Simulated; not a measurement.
Base system: Ti in the hcp (Mg type) structure (space group P6_3/mmc, No. 194; a = 2.940 Å, c = 4.654 Å; relaxed with 0.1 eV smearing). Axes: x lies along a and z along c of the hexagonal cell.

Calculations: PBE (plane waves to 420 eV, PAW, no spin-orbit coupling).

For the base:

| Item | Value |
|---|---|
| Space group | P6_3/mmc (No. 194) |
| Shortest interatomic distance | 2.880 Å |

One thing is altered: the cell is stretched by 4.31 % along x with no lateral relaxation; the atoms relax in the strained cell.

**Question.** What happens to the space group?

**Answer.** The space group becomes Cmcm (No. 63) (base: P6_3/mmc (No. 194)).

**Question.** What happens to the largest internal atomic displacement?

**Answer.** The largest internal atomic displacement is 0.041 Å.

**Question.** What happens to the stress?

**Answer.** The stress (xx, yy, zz, yz, xz, xy; compression positive) comes out as (-5.9, -3.8, -3.3, 0.0, 0.0, 0.0) GPa.

**Question.** Predict the new shortest interatomic distance.

**Answer.** The shortest interatomic distance increases by 0.010 Å (2.880 Å → 2.890 Å).

**Question.** What does the calculation give for the energy relative to the base after the change?

**Answer.** The energy goes up by 15 meV/atom.

Relaxations keep the symmetry of their start, so a distortion to a lower symmetry or another phase is not found. The cell may lie outside the range where this phase exists. Run without spin polarisation: Ti.

The program is a code for electronic structure.
